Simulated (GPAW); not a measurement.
Predicting one run from its neighbours: the energy of slabs against their depth, a (001) slab of LiCl (cut from a parent of space group no. 225; 4 atoms in the cell)

```yaml
crystal:
  lattice:
    - [3.64543, 0.00000, 0.00000]
    - [-3.64543, 3.64543, 0.00000]
    - [0.00000, 0.00000, 16.57769]
  atoms:
    - { symbol: Cl, position: [0.00000, 0.50000, 0.57775] }
    - { symbol: Cl, position: [0.00000, 0.00000, 0.42225] }
    - { symbol: Li, position: [0.00000, 0.00000, 0.57775] }
    - { symbol: Li, position: [0.00000, 0.50000, 0.42225] }
```
(The smallest cell of the table.)

Computed with PBEsol, GPAW PAW datasets PBEsol (made by gpaw-setup) (plane waves; GPAW).

Base settings: mode = pw; ecut = 550 eV; xc = PBEsol; kpts = 4 4 1; mesh shift (steps) = 0 0 0; occupations.name = fermi-dirac; occupations.width = 0.05 eV; nbands = -8; convergence.density = 1e-05 e/electron; convergence.energy = 1e-05 eV/electron.

The starting cell has typed, rounded lattice constants, without a prior relaxation at this level. The slab is cut from that crystal, and its faces are unrelaxed. Its lattice was rescaled by up to half a per cent. Spin polarisation is off, though cut faces can carry moments.

Deep slabs follow E = 2Aγ + N·e, so a straight line through E against N gives the surface energy without a separate bulk run; a round N·e is taken off to keep the numbers short. The area A is 13.289 Å².

| atoms N | E − N·(-3.783 eV) (eV) |
|---|---|
| 4 | 0.3079 |
| 8 | ? |
| 12 | 0.1809 |
| 16 | 0.1166 |
| 20 | 0.0525 |
| 24 | -0.0118 |

Question: Fit the line to the 5 rows given and predict the withheld one.

Answer: Means: x̄ = 15.200, ȳ = 0.12922. Σ(x − x̄)(y − ȳ) = -3.786 and Σ(x − x̄)² = 236.8, so b = -0.01599 and a = ȳ − b·x̄ = 0.37227; γ = a/2A = 0.224 J/m² (unrelaxed) and e = -3.7990 eV per atom. The largest residual of the fitted rows is 0.00051. At x = 8 the line gives 0.2443 eV. The run gave 0.2451 eV, a miss of 0.0008 eV. The rows were chosen because the form fits them, the withheld one included, so this shows the method and is no test of the form.
